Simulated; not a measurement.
Consider CaS in the rock salt structure (space group Fm-3m, No. 225; a = 5.712 Å). Axes: x, y, z lie along the cube axes.

All numbers come from PBE/PAW, without spin-orbit coupling.

Now apply this change: a pure shear with ε_xy = ε_yx = 0.0086; the atoms relax in the strained cell.

Question: Predict the stress tensor and what it implies for the stiffness.

Answer: Stress of the strained cell less that of the base (GPa, compression positive):
```
   0.01   -0.58    0.00
  -0.58    0.01    0.00
   0.00    0.00   -0.01
```

Then −Δσ/γ with γ = 2ε = 0.0172 gives relaxed-ion elastic constants: C66 ≈ 34 GPa.

Stability against distortions was not tested.
